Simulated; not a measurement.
Results of r²SCAN-D4 (PAW) for rock-salt LuN.

From the output:

```
Crystal: 2 atoms, lattice volume = 25.304 Å³
Basis set: ecut = 560 eV, 749 PW (Γ), exchange–correlation on 81×81×81 points (27 copies of the dense FFT grid, shifted against one another)
Bands: 19, of which v1, the nominal top of the filled ones, is band 15 counted from 1 (14 counted from 0)
Symmetry: 48 space group operations
Space group: Fm-3m (ITA 225), of the structure as read, at distance tolerance 2.9e-5 Å
k-points: 256 of 8000
Functional: x = r2scan, c = r2scan; τ floored in thin density (d = 2e-4 eV/Å³)
SCF iter   1: F=—  HF=-15132.813340 eV  |F-HF|=—  |Δ(HF+E_count)|=         —  Δρ=1.36e-2  dr2=3.63e-2  dr2_τ=1.26e-1
SCF iter   2: F=—  HF=-15132.868629 eV  |F-HF|=—  |Δ(HF+E_count)|=   5.53e-2  Δρ=1.01e-2  dr2=2.02e-2  dr2_τ=3.28e-3
  ...
SCF iter   9: F=—  HF=-15132.855790 eV  |F-HF|=—  |Δ(HF+E_count)|=   1.02e-6  Δρ=2.99e-6  dr2=1.64e-9  dr2_τ=1.40e-10
SCF iter  10: F=-15132.855790 eV  HF=-15132.855790 eV  |F-HF|=4.37e-11  |Δ(HF+E_count)|=  8.55e-10  Δρ=4.35e-7  dr2=1.81e-11  dr2_τ=1.91e-11
SCF 1 converged in 10 iterations: F = -15132.855790 eV  dr2 = 1.81e-11
SCF converged after 10 iterations
Free energy (F): -15132.855790 eV
Internal energy: -15132.855545 eV  (E = F + TS)
E sigma→0 (E₀):  -15132.855668 eV
Fermi energy:    17.914901 eV
--- Forces (eV/Å), atoms counted from 1 ---
  atom   1  Lu    -0.00000000     0.00000000    -0.00000000
  atom   2  N      0.00000000    -0.00000000    -0.00000000
--- Stress (GPa, compression-positive) ---
        8.349998       0.000000       0.000000
        0.000000       8.349998       0.000000
        0.000000       0.000000       8.349998
  P = ⅓ Tr σ = 8.3500 GPa (83.500 kbar)
```

### Question
Write an input file that could have produced this run (the log leaves some choices open).

### Answer
One answer among several that fit: 
Input:
```yaml
crystal:
  lattice:
    - [0.0, 2.3301679272, 2.3301679272]
    - [2.3301679272, 0.0, 2.3301679272]
    - [2.3301679272, 2.3301679272, 0.0]
  atoms:
    - { symbol: Lu, position: [0.0, 0.0, 0.0] }
    - { symbol: N, position: [0.5, 0.5, 0.5] }
basis:
  ecutwfc: 560
  ecutrho_ratio: 4
  xc_grid: 3
kpoints:
  mp_grid: { grid: [20, 20, 20] }
hamiltonian:
  xc: r2scan
  dispersion: d4
  pseudopotentials: { kind: paw }
scf:
  occupations: { method: fermi_dirac, width: 0.05 }
  convergence: { dr2_threshold: 0.0000000002 }
output:
  forces: true
  stress: true
  eigenvalues: true
```

The cell is one volume of an energy–volume scan, off the minimum.

The PAW data were made under PBE.

Note: the volume lies 7 % below that of the published cell.

The program is a quantum-chemistry and plane-wave code.
